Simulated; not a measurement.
## N on the 1x1 (110) surface of 3C silicon carbide (cut with top plane C + Si), one in a 2x2 cell, started at the site 'hollow Si'

The numbers are results of PBE (plane waves to 420 eV, PAW), not measurements.

Slab: 49 atoms, 7.7 Å thick at the start under the adsorbate (thin: gaps and levels are the slab's own); k 3x3x1, smearing 0.01 eV, dipole-corrected; 24 atoms held, the rest relaxed; symmetry of the start imposed; spin-polarised, ending with about 0.1 μB a cell, a value that depends on the mesh; orders that need a larger cell were not tried, no spin-orbit, no U, no dispersion correction. The slab shows no gap on its mesh. At the end it is bonded to Si. In PBE this state lies 2.37 eV over the lowest of the starts that converged ('top C').

adsorption energy against ½ N2(g): 3.09 eV
work function of the top face: 4.99 eV
change of the step from the bottom to the top vacuum level, against the clean slab: -0.021 eV
energy released by relaxation: 0.68 eV
height of the binding atom over the mean of the host atoms within 0.3 Å of the top one: 1.272 Å
nearest host atoms of the binding atom: Si at 1.75 Å, C at 1.86 Å, C at 1.86 Å
largest move of a host atom: 0.27 Å
cost: about 20 core-minutes (a rough figure)

A negative adsorption energy means that the adsorbate is more stable on the surface than in its reference.
